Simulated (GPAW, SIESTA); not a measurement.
A GPAW input for a self-consistent single point of AlTlF₄ (P4/mmm, 6 atoms in the cell) (DFT LDA (Perdew-Wang 92), plane waves, GPAW PAW datasets LDA (gpaw-data 1.0.1)):

```python
from ase import Atoms
from ase.units import GPa
from gpaw import GPAW

atoms = Atoms(['Al', 'Tl', 'F', 'F', 'F', 'F'],
              cell=[[3.636010, 0.000000, 0.000000],
                    [0.000000, 3.636010, 0.000000],
                    [0.000000, 0.000000, 6.305650]],
              positions=[[0.000000, 0.000000, 0.000000],
                         [1.818005, 1.818005, 3.152825],
                         [0.000000, 0.000000, 4.531177],
                         [0.000000, 0.000000, 1.774473],
                         [1.818005, 0.000000, 0.000000],
                         [0.000000, 1.818005, 0.000000]],
              pbc=True)

calc = GPAW(mode={'name': 'pw', 'ecut': 950},
            xc='LDA',
            kpts=(9, 9, 5),
            occupations={'name': 'fixed-uniform'},
            nbands=-4,
            convergence={'forces': 0.001, 'bands': -2},
            symmetry={'symmorphic': False, 'tolerance': 0.0005},
            maxiter=150)

atoms.calc = calc

energy = atoms.get_potential_energy()
print('Energy (eV):', round(energy, 6))
forces = atoms.get_forces()
print('Forces (eV/Ang):')
print(forces.round(5))
stress = atoms.get_stress()
print('Stress (GPa, Voigt):', (stress / GPa).round(4))
```

Problem. Write the same calculation as an input for SIESTA.

Solution. One input that does it (others would too):

```
# files in the folder: Al.psml Tl.psml F.psml (PseudoDojo LDA standard)
SystemName  AlTlF4
SystemLabel siesta

NumberOfAtoms                6
NumberOfSpecies              3
%block ChemicalSpeciesLabel
  1 13 Al
  2 81 Tl
  3 9 F
%endblock ChemicalSpeciesLabel
LatticeConstant              1.0 Ang
%block LatticeVectors
     3.636010000    0.000000000    0.000000000
     0.000000000    3.636010000    0.000000000
     0.000000000    0.000000000    6.305650000
%endblock LatticeVectors
AtomicCoordinatesFormat      Ang
%block AtomicCoordinatesAndAtomicSpecies
     0.000000000    0.000000000    0.000000000  1
     1.818005000    1.818005000    3.152825000  2
     0.000000000    0.000000000    4.531177033  3
     0.000000000    0.000000000    1.774472966  3
     1.818005000    0.000000000    0.000000000  3
     0.000000000    1.818005000    0.000000000  3
%endblock AtomicCoordinatesAndAtomicSpecies

XC.functional                LDA
XC.authors                   PW92
PAO.BasisSize                TZP
PAO.EnergyShift              0.01 Ry
MeshCutoff                   300 Ry
%block kgrid.MonkhorstPack
    9   0   0  0.0
    0   9   0  0.0
    0   0   5  0.0
%endblock kgrid.MonkhorstPack
OccupationFunction           FD
ElectronicTemperature        10 K

MaxSCFIterations             150
SCF.Mixer.Method             Broyden
SCF.Mixer.Weight             0.1
SCF.Mixer.History            8
SCF.DM.Tolerance             1.0E-05
Diag.ParallelOverK           true
WriteForces                  true
Charge.Mulliken              end
```

Basis, cutoffs, solver keys and any potentials are the target program's own. This input uses DFT, LDA PW92, numerical atomic orbitals TZP, PseudoDojo LDA standard norm-conserving potentials (rewritten from UPF to PSML). LDA parametrisations can differ slightly between programs.

The starting cell comes from a database of computed structures (which also holds hypothetical and non-ambient phases and stackings), without a prior relaxation at this level.
